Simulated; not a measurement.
Starting structure for the (111) surface of rock-salt NbN (a high-symmetry phase, unstable at 0 K and held by its symmetry) in its 1x1 cell (cut with top plane Nb, bottom plane N), outermost plane spacing 1.28 Å in the ideal cut.

```yaml
crystal:
  lattice:
    - [3.12655, 0.00000, 0.00000]
    - [-1.56327, 2.70767, 0.00000]
    - [0.00000, 0.00000, 27.50000]
  atoms:
    - { symbol: N, position: [0.66667, 0.33333, 0.29113] }
    - { symbol: Nb, position: [0.33333, 0.66667, 0.33755] }
    - { symbol: N, position: [0.00000, 0.00000, 0.38396] }
    - { symbol: Nb, position: [0.66667, 0.33333, 0.43038] }
    - { symbol: N, position: [0.33333, 0.66667, 0.47679] }
    - { symbol: Nb, position: [0.00000, 0.00000, 0.52321] }
    - { symbol: N, position: [0.66667, 0.33333, 0.56962] }
    - { symbol: Nb, position: [0.33333, 0.66667, 0.61604] }
    - { symbol: N, position: [0.00000, 0.00000, 0.66245] }
    - { symbol: Nb, position: [0.66667, 0.33333, 0.70887] }
```

Level of theory: PBE (plane waves to 420 eV, PAW).

Model: 10-atom slab, N5Nb5, 11.5 Å thick at the start, 14x14x1 mesh, Fermi-Dirac 0.1 eV, dipole correction, all atoms relaxed; symmetry of the start imposed; no spin, no spin-orbit, no U.

Task: Which atoms move most when this structure relaxes, how far, and what energy is gained?

Result: the energy falls by 1.07 eV. Moves over a fifth of the largest (Å, atoms counted from 1):

```json
[
 {"atom": "N1", "Δx": "0.00", "Δy": "0.00", "Δz": "0.24"},
 {"atom": "Nb2", "Δx": "0.00", "Δy": "0.00", "Δz": "-0.14"},
 {"atom": "Nb10", "Δx": "0.00", "Δy": "0.00", "Δz": "-0.12"}
]
```

Path of the relaxation:

| step | E − E_final (eV) | largest force component (eV/Å) |
|---|---|---|
| 1 | 1.067 | 4.864 |
| 2 | 0.057 | 0.922 |
| 3 | 0.009 | 0.232 |
| 4 | 0.006 | 0.246 |
| 5 | 0.000 | 0.070 |
| 6 | 0.000 | 0.018 |
